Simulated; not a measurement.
Base system: Ca in the fcc (Cu type) structure (space group Fm-3m, No. 225; relaxed with 0.1 eV smearing).

```
CELL_PARAMETERS angstrom
      0.00000     2.72790     2.72790
      2.72790     0.00000     2.72790
      2.72790     2.72790     0.00000
ATOMIC_POSITIONS crystal
  Ca 0.00000 0.00000 0.00000
```

Cartesian axes are those of the cell as printed.

Calculations: DFT with PBEsol, PAW potentials and a 420 eV plane-wave cutoff, without spin-orbit coupling.

The change: uniaxial strain ε_zz = +1.50 %, all other strain components held at zero; the atoms relax in the strained cell.

Q: Predict the stress tensor and what it implies for the stiffness.

A: Stress of the strained cell less that of the base (GPa, compression positive):
```
   -0.2     0.0     0.0
    0.0    -0.2     0.0
    0.0     0.0    -0.3
```

Then −Δσ_ii/ε with ε = 0.0150 gives secant stiffness values (nonlinear terms included at this strain): C33 ≈ 23 GPa.

Whether these cells are dynamically stable was not tested.
